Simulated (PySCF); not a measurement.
PySCF 2.14.0, CAM-B3LYP/def2-svp: Si(AsH2)(F)2(H) (F[SiH](F)[AsH2]), 7 atoms. The geometry is a generated start, not checked to be a minimum at this level.

```yaml
task: energy and gradient
method: cam-b3lyp
basis: def2-svp
mol.max_memory: 7000 MB
mf.init_guess: minao (default)
mf.DIIS: CDIIS (default)
mf.diis_space: 8 (default)
mf.conv_tol: 1e-09 (default)
mf.grids.level: 3 (default)
basis functions (reference run): 93
grid points (reference run): 97552
```

```xyz
7

Si    -0.7648    -0.0139     0.0366
F     -1.3676     1.4434    -0.2692
F     -1.6334    -0.9185    -0.9662
As     1.4063    -0.0597    -0.7101
H     -1.2714    -0.3454     1.3559
H      1.8117    -1.1103     0.2862
H      1.8192     1.0044     0.2667
```
Charge 0, spin multiplicity 1.

The reference run uses exact four-centre integrals. One run each, on a shared machine, so no times are given.

Settings tried, all else as in the reference:
- density fitting, auxbasis = autoaux
- density fitting, auxbasis = def2-universal-jfit
- density fitting
- density fitting of J alone, exact K

Which settings reproduce the reference to 1.0 meV/atom in energy, 10 meV/Å in forces (largest component)?

Within it: density fitting, auxbasis = autoaux; density fitting; density fitting of J alone, exact K. Outside: density fitting, auxbasis = def2-universal-jfit.

```
setting                                          energy against the reference  difference in forces (largest component)
-----------------------------------------------  ----------------------------  ----------------------------------------
density fitting, auxbasis = autoaux                           −0.082 meV/atom                                 1.5 meV/Å
density fitting                                                −0.24 meV/atom                                 3.2 meV/Å
density fitting of J alone, exact K                            −0.50 meV/atom                                 3.6 meV/Å
density fitting, auxbasis = def2-universal-jfit               +18000 meV/atom                                 690 meV/Å
```

Total energies are compared; such shifts often cancel in part in energy differences. def2-universal-jfit is made for Coulomb alone and misses functions that exchange needs. Also tried and not ranked: density fitting, auxbasis = def2-universal-jkfit (same energy as a listed run); COSX exchange (sgx_fit, pjs) with fitted J, mf.with_df.grids_level_i = 1, mf.with_df.grids_level_f = 1 (gradient came out as NaN); COSX exchange (sgx_fit, pjs) with fitted J, mf.with_df.grids_level_i = 1, mf.with_df.grids_level_f = 2 (default) (gradient came out as NaN); COSX exchange (sgx_fit, pjs) with fitted J, mf.with_df.grids_level_i = 1, mf.with_df.grids_level_f = 3 (gradient came out as NaN); COSX exchange (sgx_fit, pjs) with fitted J, mf.with_df.grids_level_i = 1, mf.with_df.grids_level_f = 4 (gradient came out as NaN). The tolerance is a choice made for this comparison.
